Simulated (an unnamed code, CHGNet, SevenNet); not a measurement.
**NbO2 (I4₁/a, No. 88): properties by level of theory**

```csv
level (code),lattice parameter a (Å),c axis length (Å)
CHGNet 0.3.0,[?],[?]
SevenNet-0,[?],6.080
SevenNet-l3i5,[?],6.090
LDA (unnamed code),13.507,5.964
PBEsol (unnamed code),13.630,5.993
```

### Question
What belongs in the gaps?

### Answer

- CHGNet 0.3.0, lattice parameter a (Å): 13.992
- CHGNet 0.3.0, c axis length (Å): 6.003
- SevenNet-0, lattice parameter a (Å): 13.905
- SevenNet-l3i5, lattice parameter a (Å): 13.892

Caveats: the relaxation could not lower the start's symmetry, so the cell can be a saddle point above a distorted one (CHGNet 0.3.0, SevenNet-0, SevenNet-l3i5, LDA, PBEsol). The unnamed code's density-functional and Hartree–Fock values are scalar-relativistic unless marked +SOC, with PAW data made under PBE.

The crystal itself was run without spin with LDA, PBEsol; a magnetic state was not tried in these runs.

Static lattice: no zero-point or thermal effects.

The unnamed code is an electronic-structure program.
